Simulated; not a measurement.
Start of a relaxation of Ag-slab on MoS2 (a run towards one local minimum of the spacing) (MoS2 trigonal-prismatic (1H); layers strained to one cell):

```yaml
crystal:
  lattice:
    - [5.46286, 0.00000, 0.00000]
    - [-2.73143, 4.73097, 0.00000]
    - [0.00000, 0.00000, 31.06900]
  atoms:
    - { symbol: S, position: [0.33333, 0.00000, 0.28968] }
    - { symbol: S, position: [0.66667, 0.66667, 0.28968] }
    - { symbol: S, position: [0.00000, 0.33333, 0.28968] }
    - { symbol: Mo, position: [0.33333, 0.33333, 0.33989] }
    - { symbol: Mo, position: [0.66667, 0.00000, 0.33989] }
    - { symbol: Mo, position: [0.00000, 0.66667, 0.33989] }
    - { symbol: S, position: [0.33333, 0.00000, 0.39010] }
    - { symbol: S, position: [0.66667, 0.66667, 0.39010] }
    - { symbol: S, position: [0.00000, 0.33333, 0.39010] }
    - { symbol: Ag, position: [0.00000, 0.00000, 0.48344] }
    - { symbol: Ag, position: [0.00000, 0.50000, 0.48344] }
    - { symbol: Ag, position: [0.50000, 0.00000, 0.48344] }
    - { symbol: Ag, position: [0.50000, 0.50000, 0.48344] }
    - { symbol: Ag, position: [0.83333, 0.66667, 0.55907] }
    - { symbol: Ag, position: [0.83333, 0.16667, 0.55907] }
    - { symbol: Ag, position: [0.33333, 0.66667, 0.55907] }
    - { symbol: Ag, position: [0.33333, 0.16667, 0.55907] }
    - { symbol: Ag, position: [0.66667, 0.83333, 0.63470] }
    - { symbol: Ag, position: [0.66667, 0.33333, 0.63470] }
    - { symbol: Ag, position: [0.16667, 0.83333, 0.63470] }
    - { symbol: Ag, position: [0.16667, 0.33333, 0.63470] }
    - { symbol: Ag, position: [0.00000, 0.00000, 0.71034] }
    - { symbol: Ag, position: [0.00000, 0.50000, 0.71034] }
    - { symbol: Ag, position: [0.50000, 0.00000, 0.71034] }
    - { symbol: Ag, position: [0.50000, 0.50000, 0.71034] }
```

The numbers are results of PBE+D3(BJ) (plane waves to 420 eV, PAW), not measurements. No spin–orbit coupling; the runs are not spin-polarised. Its k-point mesh 9×9×1, Fermi–Dirac width 0.05 eV. A dipole correction is on.

Held fixed: the whole cell; x and y of atoms 18, 19, 20, 21, 22, 23, 24, 25 are held; free forces relaxed under 0.012 eV/Å.

### Question
What does it relax into, and how much energy is released?

### Answer
The energy falls by 0.384 eV, and the end has space group P3, which the start had and the run cannot lower; the largest move of an atom within the cell is 0.207 Å (Ag12).

```yaml
crystal:
  lattice:
    - [5.46286, 0.00000, 0.00000]
    - [-2.73143, 4.73097, 0.00000]
    - [0.00000, 0.00000, 31.06900]
  atoms:
    - { symbol: S, position: [0.33360, 0.99999, 0.29069] }
    - { symbol: S, position: [0.66639, 0.66640, 0.29069] }
    - { symbol: S, position: [0.00001, 0.33361, 0.29069] }
    - { symbol: Mo, position: [0.33310, 0.33309, 0.34114] }
    - { symbol: Mo, position: [0.66691, 0.00000, 0.34114] }
    - { symbol: Mo, position: [0.00000, 0.66690, 0.34114] }
    - { symbol: S, position: [0.33401, 0.00000, 0.39183] }
    - { symbol: S, position: [0.66599, 0.66599, 0.39183] }
    - { symbol: S, position: [0.00000, 0.33401, 0.39183] }
    - { symbol: Ag, position: [0.00000, 0.00000, 0.47805] }
    - { symbol: Ag, position: [0.99991, 0.49658, 0.47681] }
    - { symbol: Ag, position: [0.49667, 0.00009, 0.47681] }
    - { symbol: Ag, position: [0.50342, 0.50333, 0.47681] }
    - { symbol: Ag, position: [0.83344, 0.66626, 0.55658] }
    - { symbol: Ag, position: [0.83282, 0.16656, 0.55658] }
    - { symbol: Ag, position: [0.33333, 0.66667, 0.55608] }
    - { symbol: Ag, position: [0.33374, 0.16718, 0.55658] }
    - { symbol: Ag, position: [0.66667, 0.83333, 0.63529] }
    - { symbol: Ag, position: [0.66667, 0.33333, 0.63560] }
    - { symbol: Ag, position: [0.16667, 0.83333, 0.63529] }
    - { symbol: Ag, position: [0.16667, 0.33333, 0.63529] }
    - { symbol: Ag, position: [0.00000, 0.00000, 0.71549] }
    - { symbol: Ag, position: [0.00000, 0.50000, 0.71565] }
    - { symbol: Ag, position: [0.50000, 0.00000, 0.71565] }
    - { symbol: Ag, position: [0.50000, 0.50000, 0.71565] }
```
